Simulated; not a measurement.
Levels about the gap of amorphous Zr20O45P2 (67 atoms in a cell of 872 Å³, 4.96 g/cm³; zone centre alone, so wide bands show as single levels with stretches between that a denser mesh fills), at the geometry that PBE relaxed, where it gives -1.6 GPa on a denser mesh. The participation number counts the atoms over which a state spreads; weights are charges in smoothed Voronoi cells. The levels come from a single point, so bond lengths are those of that geometry. Method of the levels: PBE, scalar-relativistic without spin-orbit coupling. Sampling: the zone centre alone; Fermi-Dirac width 0.02 eV; no spin polarisation. At PBE the highest filled level is less spread than those just below it, as band-tail states can be, but it still covers about 11 of the 67 atoms, and so small a cell can't show whether it is truly localised.

A CHGNet melt-quench gave the starting glass, which DFT then relaxed. O atoms were pushed apart under 1.9 Å during the dynamics, to hinder bonds among them. The hot cell started wider than the set density and was brought back towards it in steps. It is the lowest in DFT energy of 2 quenches. It is a model cell: composition and starting density were chosen by hand, and all elements were melted together. No dispersion term was used. Its density started from a set value of 4.96 and ended at 4.96 g/cm³. The simulated quench (nominally 300 K/ps over its main leg) is rapid and tends to freeze in more defects than a deposited or slowly cooled glass has. Values belong to this one cell and scatter from quench to quench. The volume was held where the preparation left it and the shape relaxed, at a PBE pressure of -1.6 GPa (tension). Stress components on the final sampling reach 1.6 GPa.

```tsv
E - E(highest filled), eV	filling	participation number	largest on	weight O	weight Zr	weight P
-0.27	filled	14.6	O, 2 neighbours	0.96	0.04	0.00
-0.25	filled	17.8	O, 2 neighbours	0.94	0.06	0.00
-0.21	filled	24.1	O, 2 neighbours	0.94	0.06	0.00
-0.15	filled	23.2	O, 3 neighbours	0.95	0.05	0.00
-0.13	filled	23.1	O, 3 neighbours	0.95	0.05	0.00
-0.03	filled	17.0	O, 4 neighbours	0.96	0.04	0.00
0.00	filled	10.6	O, 2 neighbours	0.95	0.05	0.00
3.72	empty	22.7	Zr, 6 neighbours	0.36	0.64	0.00
3.82	empty	23.5	Zr, 6 neighbours	0.34	0.65	0.00
3.96	empty	13.5	Zr, 7 neighbours	0.32	0.68	0.00
3.97	empty	13.9	Zr, 7 neighbours	0.32	0.68	0.00
4.11	empty	16.4	Zr, 6 neighbours	0.33	0.67	0.00
4.13	empty	25.3	Zr, 7 neighbours	0.33	0.67	0.01
4.27	empty	22.1	Zr, 6 neighbours	0.32	0.68	0.00
```

Least spread among these is the filled level at 0.00 eV. It covers about 11 atoms, with its largest share on an O atom that has 2 neighbours (Zr 2.02 Å, Zr 2.08 Å).
